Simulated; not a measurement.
The reference is an 8-atom supercell of GaAs in the zinc blende structure (space group F-43m, No. 216; a = 5.666 Å) at its relaxed geometry.

Calculations: r2SCAN/PAW, spin-orbit coupling left out, earlier PAW set.

For the base:

Pressure: 0.0 GPa
Mean distance from the defect site to its nearest host atoms: 2.45 Å

Perturbation: a neutral B on a Ga site, atoms relaxed at fixed cell, starting from a slightly rattled geometry.

Question: Predict the new largest displacement of a host atom from its site in the perfect cell, pressure and mean distance from the defect site to its nearest host atoms.

Answer: The largest displacement of a host atom from its site in the perfect cell is 0.20 Å; the pressure goes from zero to -7.5 GPa; the mean distance from the defect site to its nearest host atoms drops by 0.20 Å, from 2.45 Å to 2.25 Å.

The cell is small, so the values are those of an ordered compound at a high defect concentration; dilute-limit values will differ. The defect cell was run spin-polarised and ends with 0.0 μB, as expected for B, which has as many valence electrons as the Ga it replaces.
